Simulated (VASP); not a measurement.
CsI: stress against strain

CsI (CsCl type, Pm-3m, 46.064 Å³/atom and stress up to 0.03 GPa in the relaxed cell, cube axes along x, y and z) under a strain ε along a cube axis (axis z), the other axes held. PBEsol in VASP (plane waves, PAW), 480 eV, 8×8×8 Γ-centred mesh, Gaussian smearing 0.05 eV; ions are relaxed, or left where forces stay under 0.02 eV/Å, within the symmetry of each cell. Stress is positive for a compressed cell.

Here s stands for strain and y for stress zz.

```csv
strain (%),stress zz (GPa)
-3.00,?
-1.50,0.35
-1.00,0.22
-0.50,0.09
0.00,-0.03
0.50,-0.15
1.00,-0.27
1.50,-0.39
```

### Question
Using a straight line, estimate the missing y at s = -3.00 from the other rows, showing the fit.

### Answer
Means: s 0, y -0.026. About the means, the sum of products is -1.7200 and the sum of squares of s is 7.0000; the slope is their ratio. Least squares gives y = -0.026 - 0.2457·s. Residuals (row less fit): 0.007, 0.000, -0.007, -0.004, -0.001, 0.002, 0.005; standard error 0.005 (degrees of freedom: 5). The slope gives the elastic constant C11 = 24.6 ± 0.2 GPa (± standard error of the fit, which holds the terms cut off). At the withheld row, y = -0.026 - 0.2457 × (-3.0) = 0.711 GPa. The calculation gives 0.77 GPa, 0.059 GPa above the prediction (5.1 % of the range of y, the withheld row included). The row lies outside the fitted rows, so this is an extrapolation. The scatter of the fitted rows lies at the last printed digit.

A polynomial of degree 2 through the 12 other runs of the series gives 0.76 there, so most of the miss is curvature that the fit leaves out. Spin-orbit coupling is left out, which can shift these values for the heavy elements here. Rows are the converged runs of the series near zero and its far end, less any whose ions stayed unrelaxed beside relaxed ones; series whose fitted rows scatter by over a few per cent of the range, as at a crossing or softening among them, aren't shown in this form. Most that stay on the fit to the last digits aren't either.
